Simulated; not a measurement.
NbP, element substitutions

Start from NbP (space group I4_1md, No. 109; a = 3.3205 Å, c = 11.2875 Å).

Each row replaces one element on all its sites; cell and atoms are relaxed.

Calculations: PBEsol, no spin-orbit coupling.

Candidates:
(a) P → Ru
(b) P → C
(c) P → Au
(d) P → Pd

Before the change:

| Item | Value |
|---|---|
| Shortest interatomic distance | 2.518 Å |

Task: Order them by shortest interatomic distance, highest first.

Result: (c) P → Au (2.863 Å), (d) P → Pd (2.804 Å), (a) P → Ru (2.600 Å), (b) P → C (2.223 Å)

Swap products start from the parent's structure and symmetry; they can be hypothetical, and stability was not tested. No spin polarisation for NbRu, NbC, NbAu and NbPd. The base has the NbAs-type structure, in which NbP is known to crystallise. NbRu, NbAu and NbPd changed shape or symmetry markedly on relaxing and may have left the parent's structure type.
